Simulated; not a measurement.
**A computed series for BN: response to strain**

The reference is BN in the h-BN type structure (space group P6_3/mmc, No. 194; a = 2.506 Å, c = 6.615 Å; layered, stacked along the Cartesian z axis). Axes: x lies along a and z along c of the hexagonal cell.

Strains are applied to the cell and any free atomic positions relax.

Levels (PAW): PBE-D3(BJ) (420 eV, no spin-orbit coupling); r2SCAN (500 eV, no spin-orbit coupling); HSE06 (420 eV, without spin-orbit coupling); PBE+SOC (420 eV, with spin-orbit coupling).

Band gaps by level, all at the geometries relaxed with PBE-D3(BJ):

| case | PBE-D3(BJ) | r2SCAN | HSE06 | PBE+SOC |
|---|---|---|---|---|
| base | 4.24 eV | 4.79 eV | 5.53 eV | 4.24 eV |
| isotropic strain +0.95 % | 4.21 eV | 4.76 eV | 5.50 eV | 4.21 eV |
| tensor shear ε_yz = +1.16 % | 4.22 eV | 4.77 eV | 5.53 eV | 4.22 eV |
| tensor shear ε_xy = +3.20 % | 3.98 eV | 4.51 eV | 5.27 eV | 3.98 eV |

Single points use the geometry relaxed with PBE-D3(BJ). Band edges are read from sampled k-points, which differ between the base and the sheared cells, so the 0.02 eV drop of the semilocal gaps under ε_yz is not resolved from sampling. The hybrid gap comes from the SCF mesh plus the semilocal run's edge points and a few special points and is an upper bound. The spin-orbit shifts are approximate. Stability against distortions was not tested.
